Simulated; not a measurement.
We consider antifluorite Na2S, described by G0W0@r²SCAN (plane waves, hard PAW, contour deformation, complete-basis limit).

Settings: largest k mesh 6×6×6 (not extrapolated in the mesh).

Cell (measured lattice):

Na$_{2}$S is modelled in the cubic space group Fm-3m (No. 225), the anti-fluorite structure, Pearson symbol cF12. Cell: a = 6.5258 Å, b = 6.5258 Å, c = 6.5258 Å, α = 90.00°, β = 90.00°, γ = 90.00°. Na on 8c has 4 S at 2.826 Å (tetrahedral). S on 4a sees 8 Na at 2.826 Å (cubic). (Neighbours: up to the widest gap in distance over summed covalent radii, below 1.35, at either atom; cation-cation and far metal-metal contacts left out.)
(The calculation used a cell of 3 atoms; values per cell refer to that cell.)

Problem. Estimate the band gap that the calculation returns.

Solution. 
* **band gap**: 4.62 eV (direct)

Note: cell and atoms aren't relaxed at this level; the gap holds a correction of +0.20 eV to the complete basis.

Cost on a shared machine: around 2.0 core-hours (rough).
